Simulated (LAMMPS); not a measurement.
Quenches with several potentials: a melt of Al (fcc) with 10 % of Al sites Cu, cooled from 1370 K to 300 K at 1e+12 K/s, at zero pressure.

Interatomic potentials used:
- EAM-type AlCu.adp: classical MD, pair style adp, file AlCu.adp (LAMMPS); Apostol and Mishin, Phys Rev B 83, 054116 (2011)
- EAM-type AlCu.eam.alloy: classical MD, pair style eam/alloy, file AlCu.eam.alloy (LAMMPS); Cai and Ye, Phys Rev B, 54, 8398-8410 (1996)
- MEAM AlSiMgCuFe.meam: classical MD, pair style meam, file AlSiMgCuFe.meam (LAMMPS); Jelinek, Groh, Horstemeyer, Houze, Kim, Wagner, Moitra and Baskes, Phys Rev B, 85, 245102 (2012)

```
potential                              state                  density  coordination number of Al by Cu                                                         most common Al-Cu-Al angle  energy above the crystal  rough cost (ms per atom and simulated ps)
-----------------------  -------------------  -----------------------  -------------------------------  ---------------------------------------------------------------------------------  ------------------------  -----------------------------------------
EAM-type AlCu.adp                      glass  3.10 g/cm³ (one sample)         0.98 (counted to 3.14 Å)  at the 3° bin centred on 67.5°, after smoothing over three bins (mean of all 99°)             0.029 eV/atom                                     1 to 3
EAM-type AlCu.eam.alloy         crystallised  3.05 g/cm³ (one sample)         1.33 (counted to 3.62 Å)  at the 3° bin centred on 58.5°, after smoothing over three bins (mean of all 97°)                         -                                     1 to 3
MEAM AlSiMgCuFe.meam     partly crystallised  3.04 g/cm³ (one sample)         0.94 (counted to 3.10 Å)  at the 3° bin centred on 61.5°, after smoothing over three bins (mean of all 99°)            -0.004 eV/atom                                    3 to 10
```

The energy above the crystal compares relaxed structures at 0 K. The crystal is the starting fcc solid solution with Cu on Al sites, not the most stable arrangement, so the value can be negative. The cells hold 864, 2048 and 500 atoms, in the order of the rows, so the potential isn't the only difference between the runs.

Costs are rough: whole-run CPU time with set-up and analysis, from shared machines, in bands a factor of about three wide.

Caution (rows EAM-type AlCu.eam.alloy; MEAM AlSiMgCuFe.meam): the cell keeps the atom count and shape of the starting crystal, which eases freezing.
